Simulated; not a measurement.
This concerns the energy of cell A over NiSi2 (Fm-3m) and Si (diamond). Reaction: NiSi2 (Fm-3m) + 16 Si (diamond) → cell A. A negative value means that the right-hand side lies lower. The value is per atom of the right-hand side.

Cell A: a periodic stack of composition NiSi18, 2.52 g/cm³, strained in plane, with a, b and their angle held at those of Si (diamond, Fd-3m); spin state with PBE: no moments, k-point mesh 9×9×1.
```yaml
crystal:
  lattice:
    - [3.86787, 0.00000, 0.00000]
    - [-1.93393, 3.34967, -0.00003]
    - [0.00000, 2.23289, 28.73494]
  atoms:
    - { symbol: Si, position: [0.00199, 0.00398, 0.99438] }
    - { symbol: Si, position: [0.32623, 0.65247, 0.02158] }
    - { symbol: Si, position: [0.29890, 0.59780, 0.10400] }
    - { symbol: Si, position: [0.62310, 0.24620, 0.13144] }
    - { symbol: Si, position: [0.59550, 0.19101, 0.21385] }
    - { symbol: Si, position: [0.91967, 0.83934, 0.24129] }
    - { symbol: Si, position: [0.89220, 0.78440, 0.32371] }
    - { symbol: Si, position: [0.21637, 0.43274, 0.35117] }
    - { symbol: Si, position: [0.18871, 0.37741, 0.43360] }
    - { symbol: Si, position: [0.51288, 0.02575, 0.46105] }
    - { symbol: Si, position: [0.48541, 0.97081, 0.54348] }
    - { symbol: Si, position: [0.80957, 0.61915, 0.57092] }
    - { symbol: Si, position: [0.78198, 0.56396, 0.65333] }
    - { symbol: Si, position: [0.10618, 0.21236, 0.68076] }
    - { symbol: Si, position: [0.07884, 0.15769, 0.76319] }
    - { symbol: Si, position: [0.40309, 0.80618, 0.79038] }
    - { symbol: Si, position: [0.37562, 0.75123, 0.87284] }
    - { symbol: Ni, position: [0.70254, 0.40508, 0.89238] }
    - { symbol: Si, position: [0.02946, 0.05892, 0.91193] }
```

Reference: NiSi2 (Fm-3m), 3 atoms in the cell; spin state with PBE: no moments, k-point mesh 12×12×12 on the run's own vectors. Conventional cell: a = 5.444 Å, b = 5.444 Å, c = 5.444 Å, α = 90.00°, β = 90.00°, γ = 90.00°.

Reference: Si (diamond, Fd-3m), 2 atoms in the cell, a perfect crystal on lattice vectors that match the other cells', k-point mesh 9×9×9 on the run's own vectors.

Plane-wave PAW calculations with the program, its default PAW set, cutoff 420 eV, 500 eV for r2SCAN. The structures are at rest with PBE, within the held lattices; other levels are single points on them. Neutral cells; Fermi-Dirac smearing of at most 0.05 eV in the solids, energies taken to zero width. The lattices are those relaxed with PBE or held as stated, so at other levels the solids can be strained, which adds to the spread. A dispersion term (D3(BJ), or D4 for r2SCAN) was computed beside these levels and is taken off wherever the name lacks it. No zero-point or thermal terms. No structure search was made; lower ones may exist. No correction for cell size.

**Question.** Estimate the value that PBE returns for this input.

**Answer.** 32 meV/atom, for NiSi2 (Fm-3m) + 16 Si (diamond) → cell A.

**Question.** List the value at the remaining levels and say how far they part.

**Answer.** 
```
Level   value (meV/atom)  less PBE
------  ----------------  --------
r2SCAN                31        -1
```

The levels span only 1 meV/atom, too little to tell them apart.
